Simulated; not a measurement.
Take K in the bcc (W type) structure (space group Im-3m, No. 229; a = 5.288 Å; relaxed with 0.1 eV smearing) as the base. Axes: x, y, z lie along the cube axes.

Method: PBE/PAW, scalar-relativistic without spin-orbit coupling.

Perturbation: uniaxial strain ε_zz = +2.00 %, all other strain components held at zero; the atoms relax in the strained cell.

Estimate the effect on the stress and energy relative to the base.

The stress (xx, yy, zz, yz, xz, xy; compression positive) is (-0.1, -0.1, -0.1, 0.0, 0.0, 0.0) GPa; the energy increases by 0.3 meV/atom.

No phonon test of stability was made.
